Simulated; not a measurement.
The parent structure is CdF2 in the fluorite structure (space group Fm-3m, No. 225).

```xyz
3
Lattice="0.0000 2.6920 2.6920 2.6920 0.0000 2.6920 2.6920 2.6920 0.0000" Properties=species:S:1:pos:R:3 pbc="T T T"
Cd     0.0000     0.0000     0.0000
F      1.3460     1.3460     1.3460
F      4.0380     4.0380     4.0380
```

Levels (PAW): PBEsol (420 eV, without spin-orbit coupling); PBEsol+SOC (420 eV, spin-orbit coupling included).

The geometry is relaxed with PBEsol.

```
Item                                Result
--------------------------  --------------
PBEsol electron mass        0.37 mₑ (at Γ)
PBEsol smallest direct gap         3.43 eV
PBEsol band gap                    2.94 eV
```

**Question.** How does going to PBEsol+SOC change the electron mass, smallest direct gap and band gap?

**Answer.** The electron mass remains 0.37 mₑ (at Γ); the smallest direct gap drops by 0.09 eV (3.43 eV → 3.34 eV); the band gap is still 2.94 eV.

Single points use the geometry relaxed with PBEsol. Differences between runs with and without spin-orbit coupling are approximate. Masses are band curvatures over ±0.01 Å⁻¹ around the edge. Stability against distortions was not tested.
